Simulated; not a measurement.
Here is the system:

```
CsPbBr3
1.0
    8.44677     0.00000     0.00000
    4.22339     7.31512     0.00000
    4.22339    -2.43837     3.48820
Cs Pb Br
1 1 3
Cartesian
  0.00000   0.00000   0.00000
  4.22339   2.43837   1.74410
  8.44677  -2.43837   3.48820
  6.33508   1.21919   3.48820
 10.55846   1.21919   3.48820
```

No spin polarisation.

Level of theory: PBE, PAW, 420 eV (scalar-relativistic without spin-orbit coupling). k-mesh 6×6×6 (Γ-centred); smearing 0.05 eV (Fermi–Dirac).

Task: Estimate the pressure (mean of the normal stresses, compression positive).

Result: 0.07 GPa.

Task: Predict the band gap.

Result: 1.76 eV.

With Pb present, leaving out spin-orbit coupling can change the band edges. The cells carry an imposed strain or load. Stability against distortions was not tested. The cell was made from CsPbBr3 in the cubic perovskite structure (space group Pm-3m, No. 221) by this change: biaxial strain −0.50 %, plane normal [111], relaxed out of plane. Many cubic perovskites are stable only at high temperature; tilts and polar distortions were not tested. This is not the structure that CsPbBr3 has at room temperature and ambient pressure.
